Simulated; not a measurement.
# What Sb on a Sn site does to Cs2SnI6

The reference is an 18-atom supercell of Cs₂SnI₆ (space group Fm-3m, No. 225; a = 11.550 Å) at its relaxed geometry.

Modification: a neutral Sb on a Sn site, atoms relaxed at fixed cell, starting from a slightly rattled geometry.

Method: PBEsol/PAW, without spin-orbit coupling. Settings: 4×3×4 k-points, 0.05 eV Fermi–Dirac smearing.

```json
{
 "largest_displacement_of_a_host_atom_from_its_site_in_the_perfect_cell": "0.05 Å",
 "mean_distance_from_the_defect_site_to_its_nearest_host_atoms": "2.92 Å (base 2.87 Å)"
}
```

The cell is small, so the values are those of an ordered compound at a high defect concentration; dilute-limit values will differ. All final runs are without spin polarisation. The defect cell has an odd number of electrons, and a magnetic state was not tried. PBEsol gives the host no gap here, though real Cs₂SnI₆ is a semiconductor, so the extra electron of Sb goes into a host that is already metallic in the calculation.
